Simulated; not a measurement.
**TiN under load (space group Fm-3m): resistivity and electron-phonon coupling**

```
TiN
1.0
    0.00000     2.07027     2.07027
    2.07027     0.00000     2.07027
    2.07027     2.07027     0.00000
Ti N
1 1
Cartesian
  0.00000   0.00000   0.00000
  2.07027   2.07027   2.07027
```

These are PBEsol, DFPT electron-phonon coupling, linearised Boltzmann equation (plane waves, PAW, scalar-relativistic) values and carry that method's errors. Condition of this run: hydrostatic pressure 15 GPa (the target of the relaxation). Cell: relaxed with this functional, without spin-orbit coupling, then loaded as said.

The resistivity at 300 K comes out as 11.3 μΩ·cm and the resistivity at 77 K is 0.25 μΩ·cm. The electron mean free path at 300 K (weighted by the current that each state carries) comes out as 5.4 nm and the electron-phonon coupling λ comes out as 0.60. The transport coupling λ_tr is 0.83. The logarithmic mean phonon energy is 40 meV and the density of states at the Fermi level is 0.38 states/(eV·spin·cell). The drude plasma energy is 8.2 eV. The Hall coefficient at 300 K is -8.8 ×10⁻¹¹ m³/C and the Tc for μ* = 0.10 (anisotropic Eliashberg) is 10.6 K. The Tc for μ* = 0.13 (anisotropic Eliashberg) is 7.4 K.

A metal at this level (no band gap). Only scattering by harmonic phonons is included (no impurities, grain boundaries, electron-electron scattering or thermal expansion). Spin-orbit coupling is left out. For metals of groups 4 to 10, Tc at these values of μ* can lie well above the measured one. Halving the electron mesh (36x36x36) moves the resistivity by up to 1 % at 300 K, the mean free path by up to 3 %, the coupling by up to 2 %, Tc by up to 5 %. Smearing 0.20 eV; phonons on a 6x6x6 q mesh, which this run doesn't test and which matters most at low temperature. Tc comes from the anisotropic Migdal-Eliashberg equations with μ*, a chosen number, referred to 48 meV.
